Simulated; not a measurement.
Start from HfO$_{2}$ in the fluorite structure (space group Fm-3m, No. 225; a = 5.0585 Å).

The other end (x = 1) is ZrO2 in the fluorite structure (space group Fm-3m, No. 225): 10.98 Å³/atom, gap 3.89 eV; this end may not be an ambient phase.

All numbers come from r2SCAN (PAW, scalar-relativistic without spin-orbit coupling).

Base values:

- Band gap: 4.30 eV

Perturbation: a fraction x = 0.333 of the Hf sites is given to Zr, ordered in a cell of 9 atoms (starting symmetry Immm) and fully relaxed.

Tabulated Pauling electronegativity and covalent radius: Hf 1.30, 1.75 Å; Zr 1.33, 1.75 Å.

Starting cell:

```yaml
crystal:
  lattice:
    - [0.00000, -2.53439, -2.53439]
    - [-5.06879, 0.00000, 0.00000]
    - [2.53439, 5.06879, -2.53439]
  atoms:
    - { symbol: Hf, position: [0.00000, 0.00000, 0.00000] }
    - { symbol: Zr, position: [0.33333, 0.33333, 0.66667] }
    - { symbol: Hf, position: [0.66667, 0.66667, 0.33333] }
    - { symbol: O, position: [0.50000, 0.75000, 0.00000] }
    - { symbol: O, position: [0.83333, 0.08333, 0.66667] }
    - { symbol: O, position: [0.16667, 0.41667, 0.33333] }
    - { symbol: O, position: [0.50000, 0.25000, 0.00000] }
    - { symbol: O, position: [0.83333, 0.58333, 0.66667] }
    - { symbol: O, position: [0.16667, 0.91667, 0.33333] }
```

Task: How does this affect the mean first-shell distances?

Result: The mean first-shell distances is Hf–O 2.191 Å (end compound 2.190 Å), Zr–O 2.202 Å (end compound 2.204 Å).

Task: How does this affect the gap character?

Result: The gap character (in this cell's own zone, which can be folded) amounts to direct at X.

Task: What does the calculation give for the band gap after the change?

Result: The band gap shrinks by 0.25 eV to 4.05 eV.

Task: What happens to the deviation of the volume from the linear?

Result: The deviation of the volume from the linear (Vegard-type) interpolation comes out as 0.0 %.

Each cell is one ordered arrangement of few atoms, which overstates ordering effects compared with a random alloy. With Hf present, leaving out spin-orbit coupling can change the band edges. Stability against distortions was not tested. This is not the structure that HfO2 has at room temperature and ambient pressure. This is not the structure that ZrO2 has at room temperature and ambient pressure. k-point labels follow each cell's own Brillouin zone.
